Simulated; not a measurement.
Starting structure for a constructed model of the (0001) surface of wurtzite CdSe, Cd-terminated, 2x2 O adatom at T4 (bottom of the slab: 2 H on 4 bottom sites).

```
CELL_PARAMETERS angstrom
      8.76567     0.00000     0.00000
     -4.38283     7.59129     0.00000
      0.00000     0.00000    30.50000
ATOMIC_POSITIONS crystal
  Se 0.33333 0.16667 0.31767
  Se 0.83333 0.16667 0.31767
  Se 0.33333 0.66667 0.31767
  Se 0.83333 0.66667 0.31767
  Cd 0.16667 0.33333 0.34682
  Cd 0.66667 0.33333 0.34682
  Cd 0.16667 0.83333 0.34682
  Cd 0.66667 0.83333 0.34682
  Se 0.16667 0.33333 0.43496
  Se 0.66667 0.33333 0.43496
  Se 0.16667 0.83333 0.43496
  Se 0.66667 0.83333 0.43496
  Cd 0.33333 0.16667 0.46411
  Cd 0.83333 0.16667 0.46411
  Cd 0.33333 0.66667 0.46411
  Cd 0.83333 0.66667 0.46411
  Se 0.33333 0.16667 0.55225
  Se 0.83333 0.16667 0.55225
  Se 0.33333 0.66667 0.55225
  Se 0.83333 0.66667 0.55225
  Cd 0.16667 0.33333 0.58139
  Cd 0.66667 0.33333 0.58139
  Cd 0.16667 0.83333 0.58139
  Cd 0.66667 0.83333 0.58139
  Se 0.16667 0.33333 0.66954
  Se 0.66667 0.33333 0.66954
  Se 0.16667 0.83333 0.66954
  Se 0.66667 0.83333 0.66954
  Cd 0.33333 0.16667 0.69868
  Cd 0.83333 0.16667 0.69868
  Cd 0.33333 0.66667 0.69868
  Cd 0.83333 0.66667 0.69868
  H  0.33333 0.16667 0.26620
  H  0.83333 0.66667 0.26620
  O  0.16667 0.33333 0.73380
```

All values below come from PBE (plane waves to 420 eV, PAW).

Model: 35-atom slab, 14.3 Å thick at the start with caps and adatoms, 3x3x1 mesh, Fermi-Dirac 0.025 eV, dipole correction, 8 atoms held, the rest relaxed; held to the start's symmetry, so lower structures may exist; no spin, no spin-orbit, no U. Held atoms (counted from 1): 9, 10, 11, 12, 13, 14, 15, 16.

Which atoms move most when this structure relaxes, how far, and what energy is gained?

the energy falls by 2.90 eV; 3 Cd–O bonds formed; 1 O–Se bonds broke. In PBE it lies 0.09 eV a 1x1 cell over the lowest computed structure of the same composition (2x2 O adatom at H3). Moves over a fifth of the largest (Å, atoms counted from 1):

```
atom     Δx     Δy     Δz
----  -----  -----  -----
Se25   0.00   0.00  -0.89
Cd21  -0.01   0.01  -0.78
Cd29  -0.51   0.29   0.06
Cd30   0.51   0.29   0.05
Cd31   0.00  -0.59   0.05
Cd32   0.00   0.00  -0.50
H33    0.04  -0.02   0.40
H34    0.05  -0.03   0.37
Se26   0.00  -0.11   0.30
Se27   0.10   0.06   0.30
Se28  -0.10   0.06   0.30
Se1   -0.03   0.02   0.31
Cd5   -0.26   0.15  -0.03
Cd8   -0.25   0.15   0.01
Se4   -0.03   0.02   0.27
Se2    0.02  -0.02  -0.26
Se3    0.03  -0.01  -0.26
Cd6    0.22  -0.11   0.02
Cd7    0.21  -0.13   0.02
Cd22   0.00   0.00   0.23
Cd23   0.00   0.00   0.23
Cd24  -0.01   0.00   0.23
```

Path of the relaxation:

```csv
step,E − E_final (eV)
1,2.901
2,1.790
4,0.818
5,0.347
6,0.080
7,0.038
9,0.001
10,0.000
```
